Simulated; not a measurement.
Surface: Si(111) 1x1 surface, 6 top atoms, 3 bilayers, bottom bilayer H-capped and fixed, every top atom capped by H; cell 11.5 x 6.6 Å; two neighbouring H replaced by OH; about 7 Å thick over the host's atoms, 18 atoms held. Level of theory: PBE-D3(BJ) (plane waves to 420 eV, PAW). k mesh 1 x 2 x 1. The slab states were run without spin polarisation. No spin-orbit coupling. No Hubbard U. Slab thickness, cell and mesh are as stated and are not converged limits. No zero-point or entropy terms are included. Each state was relaxed from one prepared geometry.

One WF6 a cell is brought to Si(111):H with two OH. Relaxed result near the molecule:

```csv
atom,x (Å),y (Å),z (Å)
H(29),3.791,6.585,10.951
H(44),7.683,6.685,11.031
H(47),4.727,3.527,11.551
O(48),2.291,10.040,11.161
H(49),1.885,9.357,11.720
W(a0),4.240,7.000,14.212
F(a1),3.900,5.334,13.457
F(a2),4.558,8.678,14.943
F(a3),2.986,6.651,15.536
F(a4),5.479,7.346,12.876
F(a5),2.884,7.749,13.155
F(a6),5.572,6.268,15.275
```

Task: What is the adsorption energy against the free WF6 and the slab before, and how much of it is dispersion?

Result: -0.30 eV (negative: bound); the D3 term gives -0.28 eV of it. Its closest contacts to the rest of the cell: F(a5)...H(49) 2.38 Å, F(a5)...H(29) 2.65 Å, F(a4)...H(29) 2.67 Å.
